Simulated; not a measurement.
# Theta Al2O3 (model structure)

Level of theory: PBE (PAW).

Numerical settings: plane-wave cutoff 500 eV, 12×12×6 k mesh (along the axes of the cell as run), gaussian smearing 0.02 eV, scalar-relativistic PAW data made under PBE.

Cell (relaxed at this level):

```xyz
10
Lattice="1.4704 5.9676 0.0104 1.4704 -5.9676 -0.0104 0.0000 -1.3655 -5.5046" Properties=species:S:1:pos:R:3 pbc="T T T"
Al     1.4704     4.6135    -1.1162
Al     1.4704    -5.9790    -4.3884
Al     1.4704    -2.8168    -3.7638
Al     1.4704     1.4512    -1.7408
O      1.4704     2.8399    -4.8977
O      1.4704    -4.2055    -0.6069
O      1.4704     3.3046    -2.3735
O      1.4704    -4.6701    -3.1311
O      1.4704    -0.9540    -4.0868
O      1.4704    -0.4115    -1.4178
```

band gap: 4.46 eV (on the SCF k mesh)

Note: the relaxation could raise the start's symmetry but not lower it, so the cell can be a saddle point.

It cost roughly 7 core-minutes of CPU time.

A model structure was made by putting elements into a prototype or built by hand; it is no filed structure, need not be a known phase, and can be a saddle point held by its symmetry.

The program is an electronic-structure code.
